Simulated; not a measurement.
Final geometry of a cell with a dislocation dipole in Li (bcc):

```
CELL_PARAMETERS angstrom
     33.66085     0.00000     0.12397
     16.83043    19.43410    -1.54960
      0.00000     0.00000     2.97523
ATOMIC_POSITIONS crystal
  Li 0.06814 0.12487 0.06655
  Li 0.14911 0.12456 0.46346
  Li 0.00553 0.00198 0.95866
  Li 0.09074 0.99805 0.30335
  Li 0.17240 0.99729 0.69464
  Li 0.98630 0.12519 0.67821
  Li 0.30979 0.12646 0.24122
  Li 0.38983 0.12780 0.63588
  Li 0.25290 0.99813 0.08401
  Li 0.33314 0.99922 0.47512
  Li 0.41351 0.00009 0.86271
  Li 0.22944 0.12551 0.85287
  Li 0.18142 0.38188 0.42493
  Li 0.26267 0.38220 0.82469
  Li 0.12589 0.25172 0.23179
  Li 0.20623 0.25260 0.61967
  Li 0.28553 0.25483 0.02440
  Li 0.10297 0.37815 0.99685
  Li 0.05947 0.63612 0.78021
  Li 0.14458 0.63221 0.08460
  Li 0.99682 0.50713 0.25207
  Li 0.07846 0.50872 0.87755
  Li 0.16000 0.50964 0.28155
  Li 0.97391 0.63542 0.61871
  Li 0.55666 0.12342 0.36720
  Li 0.64315 0.12159 0.64504
  Li 0.49422 0.99980 0.26553
  Li 0.57621 0.99983 0.64523
  Li 0.66101 0.99962 0.95066
  Li 0.47177 0.12651 0.02608
  Li 0.43450 0.37139 0.49726
  Li 0.52097 0.36702 0.80042
  Li 0.36698 0.25458 0.41147
  Li 0.45193 0.25004 0.76470
  Li 0.53866 0.24520 0.07655
  Li 0.34768 0.37787 0.17380
  Li 0.31765 0.61952 0.71481
  Li 0.40305 0.61518 0.05509
  Li 0.24516 0.50527 0.61662
  Li 0.33171 0.49874 0.93282
  Li 0.41796 0.49256 0.24204
  Li 0.23106 0.62589 0.39479
  Li 0.19536 0.87025 0.91587
  Li 0.27647 0.87047 0.30537
  Li 0.12777 0.75327 0.82526
  Li 0.21436 0.74699 0.14914
  Li 0.29924 0.74269 0.49749
  Li 0.11035 0.87477 0.56392
  Li 0.81503 0.12476 0.12868
  Li 0.90114 0.12545 0.38071
  Li 0.74741 0.00044 0.19262
  Li 0.83340 0.00182 0.43406
  Li 0.91940 0.00289 0.68257
  Li 0.72900 0.12347 0.88793
  Li 0.69214 0.36929 0.24355
  Li 0.77865 0.36894 0.47760
  Li 0.62488 0.24401 0.35157
  Li 0.71061 0.24651 0.57958
  Li 0.79691 0.24722 0.81259
  Li 0.60668 0.36640 0.06258
  Li 0.56714 0.61596 0.13081
  Li 0.64840 0.61725 0.50958
  Li 0.50330 0.48876 0.52517
  Li 0.58765 0.48953 0.75852
  Li 0.67404 0.49042 0.84849
  Li 0.48389 0.61742 0.49565
  Li 0.43656 0.87313 0.09378
  Li 0.51743 0.87191 0.50590
  Li 0.37972 0.74381 0.89813
  Li 0.45911 0.74625 0.30114
  Li 0.54068 0.74381 0.75893
  Li 0.35649 0.87184 0.70213
  Li 0.94029 0.38024 0.14874
  Li 0.02158 0.37996 0.57090
  Li 0.88259 0.24823 0.07768
  Li 0.96398 0.25224 0.42551
  Li 0.04517 0.25228 0.82510
  Li 0.85972 0.37510 0.79527
  Li 0.80772 0.62987 0.15329
  Li 0.88846 0.63527 0.43293
  Li 0.75459 0.49528 0.16959
  Li 0.83436 0.50255 0.48286
  Li 0.91450 0.50844 0.81726
  Li 0.72834 0.62243 0.84533
  Li 0.68006 0.87625 0.24619
  Li 0.76498 0.87854 0.51320
  Li 0.62176 0.74507 0.17046
  Li 0.70240 0.74987 0.53002
  Li 0.78398 0.75573 0.83654
  Li 0.59822 0.87312 0.89952
  Li 0.93762 0.88030 0.97730
  Li 0.02374 0.87992 0.24464
  Li 0.86925 0.75728 0.07888
  Li 0.95586 0.75742 0.27035
  Li 0.04124 0.75826 0.51725
  Li 0.85176 0.87886 0.74082
```

k-points: Γ-centred 1×1×13 mesh; occupations: Fermi-Dirac, 0.10 eV; spin polarisation not allowed. Scalar-relativistic, no spin-orbit coupling.

Q: What energy per length of line does PBE run with an electronic-structure code give over the perfect cell, and how are the core atoms bonded?

A: 
- energy over the perfect cell per length of line (core and elastic energy of this array) = 0.037 eV/Å
- number of neighbours within 3.528 Å = 11 for 4 atoms, 12 for 41 atoms, 13 for 30 atoms, 14 for 21 atoms
- mean Li-Li distance (least to greatest) = 3.129 Å (2.921 to 3.527)
